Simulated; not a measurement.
**A computed series for CaF2: carrier doping**

Consider CaF$_{2}$ in the fluorite structure (space group Fm-3m, No. 225; a = 5.5111 Å).

Carriers are added at fixed cell with a uniform background and stay spread over the perfect lattice, whereas real holes in CaF$_{2}$ self-trap on pairs of fluorines; the Fermi–Dirac width is that of 300 K.

The values are results of PBE (PAW; 420 eV plane waves; without spin polarisation or spin-orbit coupling), not measurements.

Candidates:
(a) holes 1.5×10^21 cm⁻³
(b) holes 1.0×10^21 cm⁻³
(c) electrons 1.0×10^21 cm⁻³
(d) electrons 1.0×10^22 cm⁻³
(e) holes 1.0×10^22 cm⁻³

Before the change:

* **Gap between the host's bands**: 7.14 eV

Question: Order them by gap between the host's bands, lowest first.

Answer: (d) electrons 1.0×10^22 cm⁻³ (6.67 eV), (c) electrons 1.0×10^21 cm⁻³ (7.07 eV), (b) holes 1.0×10^21 cm⁻³ (7.22 eV), (a) holes 1.5×10^21 cm⁻³ (7.26 eV), (e) holes 1.0×10^22 cm⁻³ (7.96 eV)

Carriers are added with a uniform compensating background; total energy and stress of such cells depend on the potential's zero and are not compared; many-body gap narrowing is missing at this level. No phonon test of stability was made.
